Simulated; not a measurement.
PtS: transverse stress against strain

PtS (P4_2/mmc, 18.318 Å³/atom and stress up to 0.01 GPa in the relaxed cell, c along z) under a strain ε along a (axis x), the other axes held. PBEsol in a plane-wave DFT program (PAW, default set), 420 eV, 10×10×6 Γ-centred mesh, Fermi-Dirac smearing 0.05 eV; ions are relaxed, or left where forces stay under 0.02 eV/Å, within the symmetry of each cell. Stress is positive for a compressed cell.

Here s stands for strain and y for stress zz.

| strain (%) | stress zz (GPa) |
|---|---|
| -3.00 | ? |
| -1.20 | 1.75 |
| -0.60 | 0.86 |
| 0.00 | 0.00 |
| 0.60 | -0.81 |
| 1.20 | -1.59 |

**Question.** Using a straight line, estimate the missing y at s = -3.00 from the other rows, showing the fit.

**Answer.** Means: s 0, y 0.042. About the means, the sum of products is -5.0100 and the sum of squares of s is 3.6000; the slope is their ratio. Least squares gives y = 0.042 - 1.3917·s. Residuals (row less fit): 0.038, -0.017, -0.042, -0.017, 0.038; standard error 0.042 (degrees of freedom: 3). The slope gives the elastic constant C13 = 139 ± 2 GPa (± standard error of the fit, which holds the terms cut off). At the withheld row, y = 0.042 - 1.3917 × (-3.0) = 4.217 GPa. The calculation gives 4.69 GPa, 0.473 GPa above the prediction (7.5 % of the range of y in the table). The row lies outside the fitted rows, so this is an extrapolation. From the scatter of the fitted rows alone, a prediction at this place has a standard error of 0.080 GPa, so the miss is 5.9 times that.

A polynomial of degree 2 through the 10 other runs of the series gives 4.67 there, so most of the miss is curvature that the fit leaves out. The start is a measured cell from the literature; how it stands against other phases or cation orders wasn't checked. Spin-orbit coupling is left out, which can shift these values for the heavy elements here. Rows are the converged runs of the series near zero and its far end; series whose fitted rows scatter by over a few per cent of the range, as at a crossing or softening among them, aren't shown in this form, nor equations of state whose B0' disagrees with the runs' pressures. Most that stay on the fit to the last digits aren't either.
